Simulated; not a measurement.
# WO3 under load (space group Cmmm): band-edge transport data

Given:

```
WO3
1.0
    3.79388    -0.02718     0.00000
   -0.02718     3.79388     0.00000
    0.00000     0.00000     3.80013
W O
1 3
Cartesian
  0.00000   0.00000   0.00000
  0.00000   0.00000   1.90006
  1.89694  -0.01359   0.00000
 -0.01359   1.89694   0.00000
```

Computed with PBEsol with spin-orbit coupling, rigid bands (plane waves, PAW). Condition of this run: uniaxial stress along [110] of 2 GPa (compression positive) (the target of the relaxation). How the cell was made: cell and atoms relaxed with PBEsol, then loaded as said.

```
Item                                                                                                                                                              Result
---------------------------------------------------------------------------------------------------------------------------------------  -------------------------------
band gap                                                                                                                                                         0.40 eV
electron conductivity mass (300 K, dilute)                                                                                               0.26 (x), 0.26 (y), 0.27 (z) mₑ
hole conductivity mass (300 K, dilute)                                                                                                     2.0 (x), 2.0 (y), 1.89 (z) mₑ
effective density of states N_c (300 K)                                                                                                                      6.7e18 cm⁻³
effective density of states N_v (300 K)                                                                                                                      6.6e20 cm⁻³
density-of-states mass, electrons                                                                                                                                0.41 mₑ
density-of-states mass, holes                                                                                                                                     8.8 mₑ
Seebeck coefficient, n-type 1e19 cm⁻³, 300 K                                                                                                                   -218 μV/K
best n-type power factor at 300 K for τ = 10 fs (best axis; densities from 1e16 to 1e21 cm⁻³ tried, whether or not they can be reached)       24 μW/(cm·K²) at 3e20 cm⁻³
Seebeck coefficient, p-type 1e19 cm⁻³, 300 K                                                                                                                    570 μV/K
```

Rigid bands; masses and Seebeck coefficients take one relaxation time τ for all states and one kind of carrier; polarons and phonon drag are left out.

WO3 under load (space group Cmmm) is not the form stable at room temperature and pressure; it is a metastable, high-pressure, high- or low-temperature or hypothetical form.
